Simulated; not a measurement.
Here is the system:

```
WS2
1.0
    3.12306     0.00000     0.00000
   -1.56153     2.70465     0.00000
    0.00000     0.00000    12.30688
W S
2 4
Direct
  0.33333   0.66667   0.25000
  0.66667   0.33333   0.75000
  0.33333   0.66667   0.62187
  0.66667   0.33333   0.12187
  0.66667   0.33333   0.37813
  0.33333   0.66667   0.87813
```

No spin polarisation.

Level of theory: Kohn–Sham DFT with the r2SCAN+rVV10 functional, run with PAW and 500 eV plane waves, no spin-orbit coupling, earlier PAW set. k-mesh 12×12×3 (Γ-centred); smearing 0.05 eV (Fermi–Dirac).

Problem. Predict the valence-band top at Γ and electron mass.

Solution. The valence-band top at Γ (three highest levels, from the VBM) comes out as 0.00, -1.37, -1.66 eV and the electron mass (principal values) is 0.43, 0.51, 0.53 mₑ (off the special points).

With W present, leaving out spin-orbit coupling can change the band edges. The levels and masses belong to the bands next to the band gap. The cells carry an imposed strain or load. Effective masses come from finite differences of ±0.01 Å⁻¹. Stability against distortions was not tested. The cell was made from WS2 in the 2H-MoS2 type structure (space group P6_3/mmc, No. 194; layered, stacked along the Cartesian z axis) by this change: isotropic strain −1.49 %.
